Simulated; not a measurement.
This concerns the formation energy of MgHClO (P2₁/m) from the elements. Reaction: Mg (hcp) + 1/2 Cl2 (gas) + 1/2 H2 (gas) + 1/2 O2 (gas) → MgHClO (P2₁/m). The sign is products less reactants. The value is per atom of the solid.

MgHClO (P2₁/m), 8 atoms in the cell; this is a structure built by hand that this text hasn't matched to a measured one, k-point mesh 10×6×6 on the run's own vectors.
```yaml
crystal:
  lattice:
    - [0.00000, -3.38936, 0.00000]
    - [-5.86511, 0.00000, 0.93030]
    - [1.01454, 0.00000, -5.76470]
  atoms:
    - { symbol: Mg, position: [0.25000, 0.01465, 0.22194] }
    - { symbol: Cl, position: [0.75000, 0.74098, 0.33320] }
    - { symbol: O, position: [0.75000, 0.17080, 0.14286] }
    - { symbol: H, position: [0.75000, 0.34475, 0.19853] }
    - { symbol: Mg, position: [0.75000, 0.98535, 0.77806] }
    - { symbol: O, position: [0.25000, 0.82920, 0.85714] }
    - { symbol: H, position: [0.25000, 0.65525, 0.80147] }
    - { symbol: Cl, position: [0.25000, 0.25902, 0.66680] }
```

Mg (hcp, P6₃/mmc), 2 atoms in the cell, k-point mesh 24×24×12 on the run's own vectors. Conventional cell: a = b = 3.1370 Å, c = 5.1011 Å, α = β = 90.00°, γ = 120.00°.

An isolated Cl2 molecule (singlet) in a box of 11 × 11 × 14 Å.

An isolated H2 molecule (singlet) in a box of 11 × 11 × 13 Å.

An isolated O2 molecule (triplet) in a box of 11 × 11 × 13 Å.

Computed with an electronic-structure code (plane waves, PAW), the program's default PAW set, cutoff 420 eV, 500 eV for r2SCAN. The structures are at rest with PBE+D3(BJ); other levels are single points on them. HSE06 runs on coarser k-point meshes, mended by the PBE difference between the two meshes. Some cells are metallic or hold partly filled levels, where a hybrid on a coarse mesh is less sure. Neutral cells; Fermi-Dirac smearing of at most 0.10 eV in the solids, energies taken to zero width. The lattices are those relaxed with PBE+D3(BJ), so at other levels the solids can be strained, which adds to the spread. A dispersion term (D3(BJ), or D4 for r2SCAN) was computed beside these levels and is taken off wherever the name lacks it. Nuclei at rest; no vibrational terms. The structures are the rest points that the relaxations reached, not proven lowest.

**Question.** What is the computed value (PBE+D3(BJ))?

**Answer.** -1.92 eV/atom, for Mg (hcp) + 1/2 Cl2 (gas) + 1/2 H2 (gas) + 1/2 O2 (gas) → MgHClO (P2₁/m).

**Question.** What do the other levels give, and how wide is the spread?

**Answer.** 
```tsv
Method	value (eV/atom)	less PBE+D3(BJ)
r2SCAN	-2.03	-0.11
r2SCAN+D4	-2.08	-0.16
HSE06	-1.94	-0.02
```

The levels span 0.16 eV/atom, from r2SCAN+D4 (-2.08) to PBE+D3(BJ) (-1.92).

The program is a first-principles code.
